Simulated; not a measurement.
## BaTiO3/BaHfO3 cubic perovskite (001) superlattice Ba8Hf3Ti5O24 on KTaO3, with like interfaces (BaTiO3 held in this type, which need not be the stable form; untilted and non-polar, as the cell's symmetry holds it, where a distortion can lie lower)

A (001) superlattice of 4 unit cells of BaTiO3 and 4 of BaHfO3 (both in the cubic perovskite type), in-plane lattice that of cubic KTaO3 relaxed with PBE; the last HfO2 plane is then replaced by TiO2, which leaves 5 TiO2 and 3 HfO2 planes; both interfaces are alike (TiO2–BaO–HfO2), as they would be without this swap; the cell holds Ba8O24Ti5Hf3 (BaTiO3 held in this type, which need not be the stable form; untilted and non-polar, as the cell's symmetry holds it, where a distortion can lie lower).

Method: PBE (plane waves to 420 eV, PAW). Scalar-relativistic, without spin–orbit coupling; the runs are not spin-polarised; PBE gaps are too small against experiment. Its k-point mesh 6×6×1, Fermi–Dirac width 0.01 eV.

| Property | Value |
|---|---|
| period | 33.02 Å |
| in-plane lattice vector | 4.025 Å |
| strain of bulk BaHfO3 held on this lattice, in plane and along the normal | -4.32 %, then +2.53 % |
| PBE gap of the superlattice over the mesh and listed points off it | 1.78 eV |
| band offsets | not given |

```
CELL_PARAMETERS angstrom
      4.02460     0.00000     0.00000
      0.00000     4.02460     0.00000
      0.00000     0.00000    33.01868
ATOMIC_POSITIONS crystal
  Ba 0.00000 0.00000 0.06122
  O  0.50000 0.50000 0.06106
  Ti 0.50000 0.50000 0.12177
  O  0.50000 0.00000 0.12181
  O  0.00000 0.50000 0.12181
  Ba 0.00000 0.00000 0.18270
  O  0.50000 0.50000 0.18267
  Ti 0.50000 0.50000 0.24348
  O  0.50000 0.00000 0.24348
  O  0.00000 0.50000 0.24348
  Ba 0.00000 0.00000 0.30426
  O  0.50000 0.50000 0.30429
  Ti 0.50000 0.50000 0.36519
  O  0.50000 0.00000 0.36515
  O  0.00000 0.50000 0.36515
  Ba 0.00000 0.00000 0.42574
  O  0.50000 0.50000 0.42590
  Ti 0.50000 0.50000 0.48709
  O  0.50000 0.00000 0.48702
  O  0.00000 0.50000 0.48702
  Ba 0.00000 0.00000 0.54709
  O  0.50000 0.50000 0.54712
  Hf 0.50000 0.50000 0.61315
  O  0.50000 0.00000 0.61311
  O  0.00000 0.50000 0.61311
  Ba 0.00000 0.00000 0.67807
  O  0.50000 0.50000 0.67815
  Hf 0.50000 0.50000 0.74348
  O  0.50000 0.00000 0.74348
  O  0.00000 0.50000 0.74348
  Ba 0.00000 0.00000 0.80889
  O  0.50000 0.50000 0.80881
  Hf 0.50000 0.50000 0.87381
  O  0.50000 0.00000 0.87385
  O  0.00000 0.50000 0.87385
  Ba 0.00000 0.00000 0.93987
  O  0.50000 0.50000 0.93984
  Ti 0.50000 0.50000 0.99987
  O  0.50000 0.00000 0.99994
  O  0.00000 0.50000 0.99994
```
